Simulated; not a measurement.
**Ba2HfO4 with two functionals, pressure 10 GPa**

Consider Ba$_{2}$HfO$_{4}$ (space group I4/mmm, No. 139; a = 4.1726 Å, c = 13.4313 Å; a cell from a computed database, its experimental status unchecked).

(Cell as relaxed with PBE-D3(BJ).)

Levels (PAW, earlier PAW set): PBE-D3(BJ) (420 eV, without spin-orbit coupling); r2SCAN+rVV10 (500 eV, no SOC).

Each level relaxes its own structure.

```tsv
base	PBE-D3(BJ)	r2SCAN+rVV10
volume per atom	16.70 Å³	16.54 Å³
lattice parameter a	4.173 Å	4.151 Å
band gap	3.47 eV	3.76 eV
```

Perturbation: a hydrostatic pressure of 10 GPa.

```tsv
quantity	PBE-D3(BJ)	r2SCAN+rVV10
shift of the gap caused by the change	-0.07 eV	___
band gap	3.40 eV	___
lattice parameter a	4.077 Å	___
```

What does r2SCAN+rVV10 give?


- shift of the gap caused by the change, r2SCAN+rVV10: -0.07 eV
- band gap, r2SCAN+rVV10: 3.69 eV
- lattice parameter a, r2SCAN+rVV10: 4.063 Å

PBE-D3(BJ)'s band gap lies 0.29 eV below r2SCAN+rVV10's; PBE-D3(BJ)'s lattice parameter a lies 0.014 Å above r2SCAN+rVV10's (0.3 %); the two agree on the shift of the gap caused by the change. Neither level is exact; r2SCAN+rVV10 is the comparison here, not a measurement.

With Hf present, leaving out spin-orbit coupling can change the band edges. Load acts through the strain it causes; cell and atoms are relaxed under it. Whether these cells are dynamically stable was not tested. Competing high-pressure phases were not computed.
